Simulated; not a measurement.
Step 2 of the relaxation of Ti vacancy in hcp Ti, charge 0: positions (Å) and forces (eV/Å). All values below come from PBE, PAW (plane waves to 420 eV). 4×4×4 shifted k-points, no spin polarisation. The relaxation began from host sites. No random moves were made, so the site's symmetry is held.

```
47
Lattice="8.8159 0.0000 0.0000 0.0000 10.1797 0.0000 0.0000 0.0000 9.3031" Properties=species:S:1:pos:R:3:forces:R:3 pbc="T T T"
Ti     0.0000     3.3475     3.4692    0.0000    0.0909   -0.0018
Ti     1.4454     0.8628     3.4670    0.0413   -0.0636   -0.0047
Ti     1.5258     4.1567     1.1629   -0.2360    0.3762    0.0000
Ti     0.0000     1.6876     5.8144    0.0000    0.0102    0.0000
Ti     0.0000     3.3475     8.1596    0.0000    0.0909    0.0018
Ti     1.4454     0.8628     8.1618    0.0413   -0.0636    0.0047
Ti     1.4324     4.2143     5.8144    0.0028    0.0790    0.0000
Ti     0.0000     6.7660     1.1629    0.0000   -0.0469    0.0000
Ti     0.0000     8.4651     3.5194    0.0000    0.0244   -0.1368
Ti     1.4680     5.8902     3.4781   -0.0071    0.1110    0.0480
Ti     1.3760     9.3148     1.1629    0.3959    0.0066    0.0000
Ti     0.0000     6.7879     5.8144    0.0000   -0.0866    0.0000
Ti     0.0000     8.4651     8.1094    0.0000    0.0244    0.1368
Ti     1.4680     5.8902     8.1507   -0.0071    0.1110   -0.0480
Ti     1.4693     9.3654     5.8144    0.0685   -0.0254    0.0000
Ti     2.9153     1.7986     1.1629    0.1529   -0.3991    0.0000
Ti     2.9328     3.4057     3.5254    0.0204   -0.0311   -0.1107
Ti     4.4080     0.8755     3.4605    0.0000   -0.0612    0.1128
Ti     4.4080     4.2379     1.1629    0.0000    0.0442    0.0000
Ti     2.9187     1.6773     5.8144    0.0997   -0.0281    0.0000
Ti     2.9328     3.4057     8.1035    0.0204   -0.0311    0.1107
Ti     4.4080     0.8755     8.1683    0.0000   -0.0612   -0.1128
Ti     4.4080     4.2494     5.8144    0.0000    0.1194    0.0000
Ti     2.9268     6.7822     1.1629    0.0931    0.0016    0.0000
Ti     2.9198     8.5037     3.4714    0.0204   -0.0216    0.0154
Ti     4.4080     5.9755     3.4950    0.0000   -0.0197   -0.0231
Ti     4.4080     9.3687     1.1629    0.0000   -0.0095    0.0000
Ti     2.9210     6.7969     5.8144   -0.0347   -0.0184    0.0000
Ti     2.9198     8.5037     8.1574    0.0204   -0.0216   -0.0154
Ti     4.4080     5.9755     8.1338    0.0000   -0.0197    0.0231
Ti     4.4080     9.3301     5.8144    0.0000   -0.0630    0.0000
Ti     5.9006     1.7986     1.1629   -0.1529   -0.3991    0.0000
Ti     5.8831     3.4057     3.5254   -0.0204   -0.0311   -0.1107
Ti     7.3706     0.8628     3.4670   -0.0413   -0.0636   -0.0047
Ti     7.2901     4.1567     1.1629    0.2360    0.3762    0.0000
Ti     5.8972     1.6773     5.8144   -0.0997   -0.0281    0.0000
Ti     5.8831     3.4057     8.1035   -0.0204   -0.0311    0.1107
Ti     7.3706     0.8628     8.1618   -0.0413   -0.0636    0.0047
Ti     7.3835     4.2143     5.8144   -0.0028    0.0790    0.0000
Ti     5.8892     6.7822     1.1629   -0.0931    0.0016    0.0000
Ti     5.8962     8.5037     3.4714   -0.0204   -0.0216    0.0154
Ti     7.3479     5.8902     3.4781    0.0071    0.1110    0.0480
Ti     7.4399     9.3148     1.1629   -0.3959    0.0066    0.0000
Ti     5.8949     6.7969     5.8144    0.0347   -0.0184    0.0000
Ti     5.8962     8.5037     8.1574   -0.0204   -0.0216   -0.0154
Ti     7.3479     5.8902     8.1507    0.0071    0.1110   -0.0480
Ti     7.3466     9.3654     5.8144   -0.0685   -0.0254    0.0000
```

The cell's energy here lies 0.094 eV above the relaxed end, reached after 4 steps.
